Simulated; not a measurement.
Pair distribution function (Ga-N) of GaN (zinc blende; a metastable form), cell Ga32N32, with the crystal as the starting point, held near 2 GPa [in the run: it stayed crystalline; mean temperature 282 K (target 300 K); density 5.95 g/cm³; Γ point only, which a denser mesh shifts by 0.3 GPa in pressure and 0.01 eV/Å in forces], from MD at 282 K. Level of theory: PBE (plane waves, PAW). Volume per atom 11.68 Å³, mean pressure 1.9 GPa.

(r (Å), g(r)): (1.18, 0.00); (1.22, 0.00); (1.26, 0.00); (1.30, 0.00); (1.34, 0.00); (1.38, 0.00); (1.42, 0.00); (1.46, 0.00); (1.50, 0.00); (1.54, 0.00); (1.58, 0.00); (1.62, 0.00); (1.66, 0.00); (1.70, 0.00); (1.74, 0.00); (1.78, 0.00); (1.82, 0.06); (1.86, 1.21); (1.90, 6.56); (1.94, 14.8); (1.98, 15.0); (2.02, 7.82); (2.06, 2.24); (2.10, 0.41); (2.14, 0.04); (2.18, 0.01); (2.22, 0.00); (2.26, 0.00); (2.30, 0.00); (2.34, 0.00); (2.38, 0.00); (2.42, 0.00); (2.46, 0.00); (2.50, 0.00); (2.54, 0.00); (2.58, 0.00); (2.62, 0.00); (2.66, 0.00); (2.70, 0.00); (2.74, 0.00); (2.78, 0.00); (2.82, 0.00); (2.86, 0.00); (2.90, 0.00); (2.94, 0.00); (2.98, 0.00); (3.02, 0.00); (3.06, 0.00); (3.10, 0.00); (3.14, 0.00); (3.18, 0.00); (3.22, 0.00); (3.26, 0.00); (3.30, 0.00); (3.34, 0.00); (3.38, 0.00); (3.42, 0.00); (3.46, 0.00); (3.50, 0.02); (3.54, 0.10); (3.58, 0.47); (3.62, 1.49); (3.66, 3.41); (3.70, 5.93); (3.74, 7.99); (3.78, 8.09); (3.82, 6.20); (3.86, 3.57); (3.90, 1.53); (3.94, 0.47); (3.98, 0.11); (4.02, 0.02); (4.06, 0.00); (4.10, 0.00); (4.14, 0.00); (4.18, 0.00); (4.22, 0.00); (4.26, 0.00); (4.30, 0.00); (4.34, 0.00); (4.38, 0.00); (4.42, 0.00); (4.46, 0.00); (4.50, 0.00)

Q: Read off where the first shell ends and the number of neighbours in it.

A: g is nil from 2.2 to 3.5 Å, so any cut there serves; 4.0 N round each Ga and 4.0 Ga round each N in the shell, from n = 4πρ∫r²g(r)dr, where ρ is the number density of the neighbouring species alone (half that of all atoms here).
